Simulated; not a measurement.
## Sn, response to strain

Start from Sn (space group I4_1/amd, No. 141).

```yaml
crystal:
  lattice:
    - [-2.97350, 2.97350, 1.60615]
    - [2.97350, -2.97350, 1.60615]
    - [2.97350, 2.97350, -1.60615]
  atoms:
    - { symbol: Sn, position: [0.75000, 0.25000, 0.50000] }
    - { symbol: Sn, position: [0.00000, 0.00000, 0.00000] }
```

Cartesian axes are those of the cell as printed.

Strains are applied to the cell and any free atomic positions relax; under biaxial strain the out-of-plane vector relaxes too.

All numbers come from PBE, PAW, 420 eV (no SOC).

Notes on the quantities. energy relative to the base: free energy F; pressure: mean of the normal stresses, compression positive.

| variant | energy relative to the base | pressure | shortest interatomic distance |
|---|---|---|---|
| base | 0 meV/atom | 0.0 GPa | 3.080 Å |
| biaxial strain −4.59 %, plane normal [001], relaxed out of plane | +40 meV/atom | 3.4 GPa | 2.958 Å |
| biaxial strain −4.45 %, plane normal [001], relaxed out of plane | +37 meV/atom | 3.3 GPa | 2.962 Å |
| biaxial strain −3.35 %, plane normal [001], relaxed out of plane | +21 meV/atom | 2.6 GPa | 2.989 Å |
| biaxial strain +2.00 %, plane normal [001], relaxed out of plane | +6.9 meV/atom | -1.3 GPa | 3.135 Å |
| biaxial strain +2.19 %, plane normal [001], relaxed out of plane | +8.2 meV/atom | -1.3 GPa | 3.141 Å |
| uniaxial strain ε_xx = +1.31 % | +0.9 meV/atom | -0.6 GPa | 3.098 Å |
| uniaxial strain ε_xx = +4.28 % | +10 meV/atom | -1.8 GPa | 3.142 Å |
| uniaxial strain ε_zz = −0.37 % | +0.1 meV/atom | 0.2 GPa | 3.079 Å |
| tensor shear ε_yz = −2.17 % | +3.5 meV/atom | 0.1 GPa | 3.071 Å |

A biaxial case was relaxed in a doubled cell and then solved in the primitive one. Without a gap, meshes like the base's 16×16×16 leave anisotropic stresses uncertain by several tenths of a GPa, and small strain energies with them. Stability against distortions was not tested.
